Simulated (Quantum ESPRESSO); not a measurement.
Input and output of a self-consistent single point for MgSc (Pm-3m, 2 atoms in the cell) (Quantum ESPRESSO).

Method: LDA (PW92), PseudoDojo standard norm-conserving (LDA) pseudopotentials (plane waves; Quantum ESPRESSO).

The change in words: lattice scaled by 0.985; ecutwfc: 85 Ry → 51 Ry. Reference geometry:
```
MgSc
1.0
    3.59645     0.00000     0.00000
    0.00000     3.59645     0.00000
    0.00000     0.00000     3.59645
Mg Sc
1 1
Direct
  0.00000   0.00000   0.00000
  0.50000   0.50000   0.50000
```

Reference input (self-consistent single point, DFT, LDA (PW92), plane waves, PseudoDojo standard norm-conserving (LDA) pseudopotentials): ecutwfc = 85 Ry; occupations = smearing; smearing = cold; degauss = 0.0147 Ry; potentials = {Mg: Mg.upf, Sc: Sc.upf}; K_POINTS = automatic 6 6 6 0 0 0; conv_thr = 1e-10 Ry. This run's input differs from it in these lines:

```diff
@@ -12,3 +12,3 @@
     ntyp = 2,
-    ecutwfc = 85,
+    ecutwfc = 51,
     occupations = 'smearing',
@@ -24,8 +24,8 @@
 CELL_PARAMETERS {angstrom}
-   3.5964500000     0.0000000000     0.0000000000
-   0.0000000000     3.5964500000     0.0000000000
-   0.0000000000     0.0000000000     3.5964500000
+   3.5425030000     0.0000000000     0.0000000000
+   0.0000000000     3.5425030000     0.0000000000
+   0.0000000000     0.0000000000     3.5425030000
 ATOMIC_POSITIONS {angstrom}
 Mg    0.0000000000    0.0000000000    0.0000000000
-Sc    1.7982250000    1.7982250000    1.7982250000
+Sc    1.7712515000    1.7712515000    1.7712515000
 K_POINTS {automatic}
```

The program printed (abridged):

```
     Self-consistent Calculation

     iteration #  1     ecut=    51.00 Ry     beta= 0.70

     Threshold (ethr) on eigenvalues was too large:
     Diagonalizing with lowered threshold

     total energy              =    -215.04879690 Ry
     estimated scf accuracy    <       0.02872951 Ry

     iteration #  2     ecut=    51.00 Ry     beta= 0.70

     total energy              =    -215.05255026 Ry
     estimated scf accuracy    <       0.00714589 Ry

     iteration #  3     ecut=    51.00 Ry     beta= 0.70

     total energy              =    -215.05478598 Ry
     estimated scf accuracy    <       0.00229145 Ry

   [... 6 blocks of this kind left out ...]

     iteration # 10     ecut=    51.00 Ry     beta= 0.70

     total energy              =    -215.05514929 Ry
     estimated scf accuracy    <          4.3E-10 Ry

     iteration # 11     ecut=    51.00 Ry     beta= 0.70
     End of self-consistent calculation

     the Fermi energy is     7.7646 ev

!    total energy              =    -215.05514929 Ry
     estimated scf accuracy    <          1.9E-11 Ry
     smearing contrib. (-TS)   =       0.00002873 Ry
     internal energy E=F+TS    =    -215.05517803 Ry

     convergence has been achieved in  11 iterations

     Forces acting on atoms (cartesian axes, Ry/au):

     atom    1 type  1   force =     0.00000000    0.00000000    0.00000000
     atom    2 type  2   force =     0.00000000    0.00000000    0.00000000

     Total force =     0.000000     Total SCF correction =     0.000000

          total   stress  (Ry/bohr**3)                   (kbar)     P=     -684.84
  -0.00465548   0.00000000   0.00000000         -684.84        0.00        0.00
   0.00000000  -0.00465548   0.00000000            0.00     -684.84        0.00
   0.00000000   0.00000000  -0.00465548            0.00        0.00     -684.84

   JOB DONE.
```

The run converged in 11 iterations. Against the reference run the free energy rises by 1.59 eV/atom and the pressure goes from -3.38 to -68.48 GPa. Both shifts are mostly artefacts of the 51 Ry cutoff, which is too low for these potentials: compression alone would make the pressure rise, not fall.

The starting cell comes from a database of computed structures (which also holds hypothetical and non-ambient phases and stackings), without a prior relaxation at this level. For this run, on top of that: lattice scaled by 0.985.
